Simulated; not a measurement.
Consider this model of amorphous Ta18Si7N25.

```yaml
crystal:
  lattice:
    - [8.10124, 0.13260, 0.06963]
    - [0.13260, 8.90897, 0.28700]
    - [0.06963, 0.28700, 8.22738]
  atoms:
    - { symbol: Ta, position: [0.01403, 0.16408, 0.07854] }
    - { symbol: Ta, position: [0.78656, 0.18542, 0.77240] }
    - { symbol: Ta, position: [0.06192, 0.50244, 0.00850] }
    - { symbol: Ta, position: [0.93223, 0.03900, 0.42959] }
    - { symbol: Ta, position: [0.17220, 0.83934, 0.07261] }
    - { symbol: Ta, position: [0.46972, 0.63665, 0.25320] }
    - { symbol: Ta, position: [0.12416, 0.68184, 0.45628] }
    - { symbol: Ta, position: [0.51867, 0.76594, 0.90871] }
    - { symbol: Ta, position: [0.55617, 0.44127, 0.55688] }
    - { symbol: Ta, position: [0.39833, 0.43849, 0.92552] }
    - { symbol: Ta, position: [0.22888, 0.36865, 0.26767] }
    - { symbol: Ta, position: [0.71403, 0.39394, 0.07098] }
    - { symbol: Ta, position: [0.79630, 0.52345, 0.76197] }
    - { symbol: Ta, position: [0.84701, 0.68701, 0.19013] }
    - { symbol: Ta, position: [0.16279, 0.05732, 0.68633] }
    - { symbol: Ta, position: [0.19894, 0.38540, 0.63415] }
    - { symbol: Ta, position: [0.71439, 0.01225, 0.12415] }
    - { symbol: Ta, position: [0.89242, 0.38743, 0.43125] }
    - { symbol: Si, position: [0.38943, 0.07631, 0.91836] }
    - { symbol: Si, position: [0.30627, 0.02314, 0.31181] }
    - { symbol: Si, position: [0.57909, 0.24480, 0.33283] }
    - { symbol: Si, position: [0.60644, 0.72693, 0.57357] }
    - { symbol: Si, position: [0.92299, 0.84064, 0.78914] }
    - { symbol: Si, position: [0.55275, 0.97644, 0.51123] }
    - { symbol: Si, position: [0.34664, 0.64337, 0.69237] }
    - { symbol: N, position: [0.26818, 0.05648, 0.09301] }
    - { symbol: N, position: [0.12744, 0.15986, 0.31626] }
    - { symbol: N, position: [0.59876, 0.03692, 0.90509] }
    - { symbol: N, position: [0.99381, 0.22346, 0.59682] }
    - { symbol: N, position: [0.61759, 0.35637, 0.81446] }
    - { symbol: N, position: [0.34372, 0.02125, 0.53147] }
    - { symbol: N, position: [0.03102, 0.86287, 0.59933] }
    - { symbol: N, position: [0.99401, 0.53044, 0.60831] }
    - { symbol: N, position: [0.04296, 0.53981, 0.26911] }
    - { symbol: N, position: [0.30891, 0.62909, 0.06176] }
    - { symbol: N, position: [0.46559, 0.33993, 0.16514] }
    - { symbol: N, position: [0.79665, 0.21340, 0.25157] }
    - { symbol: N, position: [0.61345, 0.79888, 0.13684] }
    - { symbol: N, position: [0.99233, 0.72712, 0.95738] }
    - { symbol: N, position: [0.96299, 0.01440, 0.86750] }
    - { symbol: N, position: [0.53130, 0.05332, 0.30174] }
    - { symbol: N, position: [0.32421, 0.50937, 0.43318] }
    - { symbol: N, position: [0.73448, 0.75552, 0.75867] }
    - { symbol: N, position: [0.27395, 0.82498, 0.30527] }
    - { symbol: N, position: [0.93139, 0.33987, 0.90557] }
    - { symbol: N, position: [0.69104, 0.51494, 0.30431] }
    - { symbol: N, position: [0.72374, 0.06421, 0.57708] }
    - { symbol: N, position: [0.31282, 0.90083, 0.85634] }
    - { symbol: N, position: [0.94881, 0.92744, 0.19821] }
    - { symbol: N, position: [0.29832, 0.22712, 0.80678] }
```

Computed with PBE, scalar-relativistic without spin-orbit coupling (plane waves to 420 eV, PAW). Neutral PBE cell, which sets geometry, pressure and energy: sampling: a 2×2×2 Γ-centred mesh; Fermi-Dirac width 0.1 eV; no spin polarisation, though the count of electrons is odd. The usual formal charges leave 43 electrons over, so the level spacing at the Fermi energy parts defect or band states and needn't be the band gap.

Preparation: random packing, a CHGNet melt and quench, and a DFT relaxation. N atoms were pushed apart under 1.9 Å during the dynamics, to hinder bonds among them. The hot cell started wider than the set density and was brought back towards it in steps. It is the lowest in DFT energy of 2 quenches. It is a model cell: composition and starting density were chosen by hand, and all elements were melted together. No dispersion term was used. Its density started from a set value of 12.14 and ended at 10.65 g/cm³. Cooling (nominally 450 K/ps over its main leg) ran many orders faster than in experiment, which tends to leave more defects and strain. One small periodic cell is one sample of the glass; other quenches scatter about these values. Volume and shape were free in the relaxation.

Task: Give the pressure, the energy against reference phases and the spacing of the highest filled and lowest empty levels.

Result: 
The pressure on a 2×2×2 Γ-centred mesh comes out as 1.3 kbar, the largest force and stress component on that mesh (the relaxation ran on one k-point at (1/4, 1/4, 1/4)) is 0.36 eV/Å and 0.5 GPa and the energy relative to epsilon TaN + beta Si3N4 + silicon (lowest mix at this level among the phases computed, not always the ambient ones) is 0.472 eV/atom. The level spacing at the Fermi energy on a 2×2×2 Γ-centred mesh (PBE) is within the smearing (under twice its width).

Bonds are counted up to Ta-Ta 3.12 Å, Ta-Si 2.78 Å, Ta-N 2.60 Å, Si-Si 2.60 Å, Si-N 2.08 Å, N-N 1.70 Å. Two cations that share two anions don't count as bonded, nor two that share one unless they lie closer than Ta-Ta 3.04 Å, Ta-Si 2.71 Å, Si-Si 2.38 Å.
